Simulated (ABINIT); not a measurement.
A self-consistent single point of Mo (Im-3m, 1 atom in the cell) with ABINIT.

Method: LDA (PW92), PAW (JTH v2.0 LDA PAW) (plane waves; ABINIT).

The change in words: lattice scaled by 0.98; tsmear: 0.1 eV → 0.05 eV; ngkpt: 11 11 11 → 29 29 29. Reference geometry:
```
Mo
1.0
   -1.56713     1.56713     1.56713
    1.56713    -1.56713     1.56713
    1.56713     1.56713    -1.56713
Mo
1
Direct
  0.00000   0.00000   0.00000
```

Reference input (self-consistent single point, DFT, LDA (PW92), plane waves, PAW (JTH v2.0 LDA PAW)): pseudos = [Mo.LDA_PW-JTH.xml]; ecut = 544 eV; pawecutdg = 1088 eV; ixc = 7; occopt = 3; tsmear = 0.1 eV; ngkpt = 11 11 11; nshiftk = 1; shiftk = 0 0 0; potentials = JTH v2.0 LDA PAW; nband = 12; kptopt = 1. This run's input differs from it in these lines:

```diff
@@ -5,5 +5,5 @@
 rprim
-        -2.9614370531    2.9614370531    2.9614370531
-         2.9614370531   -2.9614370531    2.9614370531
-         2.9614370531    2.9614370531   -2.9614370531
+        -2.9022073671    2.9022073671    2.9022073671
+         2.9022073671   -2.9022073671    2.9022073671
+         2.9022073671    2.9022073671   -2.9022073671
 natom 1
@@ -17,6 +17,6 @@
 occopt 3
-tsmear 0.1 eV
+tsmear 0.05 eV
 nband 12
 kptopt 1
-ngkpt 11 11 11
+ngkpt 29 29 29
 nshiftk 1
```

The program printed (abridged):

```
 Symmetries : space group Im -3 m (#229); Bravais cI (body-center cubic)

 -outvars: echo values of preprocessed input variables --------
            acell      1.0000000000E+00  1.0000000000E+00  1.0000000000E+00 Bohr
             ecut      1.99916330E+01 Hartree
              ixc           7
         kptrlatt       29    0    0      0   29    0      0    0   29
          kptrlen      1.45776348E+02
            natom           1
            nband          12
            ngfft          24      24      24
          ngfftdg          30      30      30
             nkpt         680
            nstep         100
             nsym          48
           ntypat           1
[... 74156 characters left out ...]
          -4.82758621E-01 -4.82758621E-01  6.89655172E-02
                      -4.48275862E-01 -4.82758621E-01  6.89655172E-02
                      -4.13793103E-01 -4.82758621E-01  6.89655172E-02
   [... 355 lines left out ...]
         kptrlatt       29    0    0      0   29    0      0    0   29
          kptrlen      1.45776348E+02
            natom           1
            nband          12
            ngfft          24      24      24
          ngfftdg          30      30      30
             nkpt         680
            nstep         100
             nsym          48
           ntypat           1
           occopt           3
        pawecutdg      3.99832660E+01 Hartree
            rprim     -2.9022073671E+00  2.9022073671E+00  2.9022073671E+00
                       2.9022073671E+00 -2.9022073671E+00  2.9022073671E+00
                       2.9022073671E+00  2.9022073671E+00 -2.9022073671E+00
          spgroup         229
           tolvrs      1.00000000E-10
           tsmear      1.83746627E-03 Hartree
            typat      1
           useylm           1
            znucl       42.00000
```

The run converged in 10 iterations, to a free energy of -1879.105 eV and a pressure of 12.7 GPa. The reference input gave -1879.113 eV and -5.5 GPa. Lattice, smearing and k-mesh all changed between the two, so the differences don't belong to one setting alone.

The starting cell has typed, rounded lattice constants, without a prior relaxation at this level. Its lattice was rescaled by up to half a per cent. For this run, on top of that: lattice scaled by 0.98. Spin polarisation is off. With a pressure of about 13 GPa the cell is away from its equilibrium volume at this level.

These are the values that this program gave, and no reference: the one-centre exchange-correlation terms come from a truncated expansion.

Cost on one core of a shared machine: roughly 4 min.
